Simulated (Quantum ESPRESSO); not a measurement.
Quantum ESPRESSO 7.5, DFT, PBE, plane waves, PseudoDojo 0.5 standard norm-conserving PBE (local tails restored to the Coulomb form): unreconstructed Si(100) slab of 9 layers, 1x1, atoms displaced (Si9), unrelaxed, 9 atoms. Basis and mesh were picked for this test and aren't claimed converged.

```json
{
 "cell": "3.84, 3.84, 26.86 Å; 90, 90, 90°",
 "distance_to_the_nearest_atom": "1.96 to 2.39 Å",
 "task": "scf",
 "k mesh": "5×5×1",
 "ecutwfc": "36 Ry",
 "ecutrho": "144 Ry",
 "occupations": "smearing",
 "smearing": "mv",
 "degauss": "0.02 Ry",
 "conv_thr": "9e-09 Ry",
 "tprnfor": "true",
 "tstress": "false",
 "k-point pools (-nk)": "8",
 "diagonalization": "david (default)",
 "k-points computed": "13",
 "bands": "22",
 "electrons": "36",
 "G-vectors of the density": "77929",
 "FFT grid": "27×27×200"
}
```

One run each.

All on 8 ranks. Base settings, kept where nothing else is said: mixing_mode = plain (default), mixing_beta = 0.7 (default), mixing_ndim = 8 (default). The settings tried:
- mixing_beta = 0.1
- mixing_mode = local-TF
- mixing_beta = 1
- mixing_mode = TF, mixing_beta = 0.2
- mixing_mode = TF
- mixing_mode = local-TF, mixing_beta = 0.2
- the base settings
- mixing_beta = 0.2
- mixing_ndim = 16
- mixing_mode = TF, mixing_beta = 0.4
- mixing_ndim = 4
- mixing_beta = 0.4
- mixing_mode = local-TF, mixing_beta = 0.1
- mixing_mode = TF, mixing_beta = 0.1
- mixing_mode = local-TF, mixing_beta = 0.4
- mixing_mode = TF, mixing_beta = 1
- mixing_ndim = 2

**Question.** Name the extremes by SCF iterations: fewest, most, and any that don't converge.

**Answer.** Fewest SCF iterations, with those close behind: mixing_mode = local-TF (14); mixing_beta = 0.4 (15); mixing_ndim = 16 (16); the base settings (17); mixing_mode = local-TF, mixing_beta = 0.4 (17). Most among those that reach the base run's result: mixing_mode = TF, mixing_beta = 0.1 (86). No convergence: mixing_ndim = 2 (not converged after the 100 iterations allowed).

| setting | SCF iterations | end |
|---|---|---|
| mixing_mode = local-TF | 14 | converged |
| mixing_beta = 0.4 | 15 | converged |
| mixing_ndim = 16 | 16 | converged |
| the base settings | 17 | converged |
| mixing_mode = local-TF, mixing_beta = 0.4 | 17 | converged |
| mixing_beta = 0.2 | 18 | converged |
| mixing_beta = 1 | 19 | converged |
| mixing_mode = local-TF, mixing_beta = 0.2 | 21 | converged |
| mixing_ndim = 4 | 21 | converged |
| mixing_beta = 0.1 | 22 | converged |
| mixing_mode = TF, mixing_beta = 1 | 23 | converged |
| mixing_mode = TF | 27 | converged |
| mixing_mode = local-TF, mixing_beta = 0.1 | 29 | converged |
| mixing_mode = TF, mixing_beta = 0.4 | 35 | converged |
| mixing_mode = TF, mixing_beta = 0.2 | 61 | converged |
| mixing_mode = TF, mixing_beta = 0.1 | 86 | converged |
| mixing_ndim = 2 | 100 | not converged |
